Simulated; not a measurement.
## Hypothetical R-3m LuCuSe2: element substitutions

Start from LuCuSe₂ (space group R-3m, No. 166; a hypothetical phase, not in the database extracts checked).

```cif
data_CuLuSe2
_chemical_formula_sum 'Lu1 Cu1 Se2'
_space_group_name_H-M_alt 'P 1'
_space_group_IT_number 1
_cell_length_a 6.55443
_cell_length_b 6.55443
_cell_length_c 6.55443
_cell_angle_alpha 35.488
_cell_angle_beta 35.488
_cell_angle_gamma 35.488
loop_
_space_group_symop_operation_xyz
  'x, y, z'
loop_
_atom_site_label
_atom_site_type_symbol
_atom_site_fract_x
_atom_site_fract_y
_atom_site_fract_z
_atom_site_occupancy
Lu1 Lu 0.00000 0.00000 0.00000 1
Cu1 Cu 0.50000 0.50000 0.50000 1
Se1 Se 0.24492 0.24492 0.24492 1
Se2 Se 0.75508 0.75508 0.75508 1
```

Each row replaces one element on all its sites; cell and atoms are relaxed.

Calculations: DFT with PBE, PAW potentials and a 420 eV plane-wave cutoff, spin-orbit coupling left out. The Co compound is ferromagnetic here, with 2.0 µB per cell.

```tsv
change	c/a ratio	shortest interatomic distance	density
base	4.607	271.9 pm	7.76 g/cm³
Lu → Hf	5.488	266.9 pm	8.53 g/cm³
Se → Ge	3.640	252.9 pm	8.73 g/cm³
Cu → Co	?	?	?
Cu → Hg	5.430	282.7 pm	8.28 g/cm³
```

Question: Complete the table.

Answer: 
- Cu → Co, c/a ratio: 4.427
- Cu → Co, shortest interatomic distance: 262.9 pm
- Cu → Co, density: 8.17 g/cm³

For LuCoSe2, other magnetic orders and the low-spin state without a moment, which would have shorter Co–Se bonds, were not ruled out. No phonon test of stability was made. As relaxed here, HfCuSe2, LuCuGe2, LuCoSe2 and LuHgSe2 are hypothetical phases, not in the database extracts checked. Spin-polarised in the final run: LuCoSe2; the other runs are not. An odd electron count without spin: HfCuSe2 and LuHgSe2. LuCuGe2 changed shape or symmetry markedly on relaxing and may have left the parent's structure type. HfCuSe2 has a high density of states at the Fermi level and may be magnetic at this level.
